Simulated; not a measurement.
## InP under a change: tensor shear ε_xy = +0.86 %

Base system: InP in the zinc blende structure (space group F-43m, No. 216; a = 5.960 Å). Axes: x, y, z lie along the cube axes.

It is then changed as follows: tensor shear ε_xy = +0.86 % (engineering shear γ = 0.0172), atoms relaxed at fixed cell.

All numbers come from DFT with PBE, PAW potentials and a 420 eV plane-wave cutoff, without spin-orbit coupling. Settings: 10×10×10 k-points, 0.05 eV Fermi–Dirac smearing.

| quantity | base | changed | shift |
|---|---|---|---|
| volume per atom | 26.46 Å³ | 26.46 Å³ | 0.00 Å³ |
| energy relative to the base (free energy F) | 0 meV/atom | +1.0 meV/atom | +1.0 meV/atom |
| band gap | 0.44 eV | 0.39 eV | -0.05 eV |
| gap character | direct at Γ | direct at Γ | – |
| valence-band top at Γ (three highest levels, from the VBM) | 0.00, 0.00, 0.00 eV | 0.00, -0.06, -0.10 eV | – |
| valley order (the lowest conduction-band minima on the path, energy above the VBM, named in the base's zone) | Γ 0.44 eV; L along ⟨111⟩ 1.38 eV; X along ⟨100⟩ 1.85 eV | Γ 0.39 eV; L along [1-11] 1.26 eV; L along [11-1] 1.40 eV; X along [001] 1.76 eV | – |
| stress (xx, yy, zz, yz, xz, xy; compression positive) | – | (0.00, 0.00, 0.00, 0.00, 0.00, -0.71) GPa | – |

Final structure:

```
InP
1.0
    0.02563     2.97976     2.97976
    2.97976     0.02563     2.97976
    3.00539     3.00539     0.00000
In P
1 1
Direct
  0.00136   0.00136   0.99864
  0.24864   0.24864   0.25136
```

Cost of the whole job for the changed cell (relaxation, final SCF and bands): roughly 70 core-seconds.

The cells carry an imposed strain or load. Stability against distortions was not tested. Labels are those of the standard path for the cell's own space group.
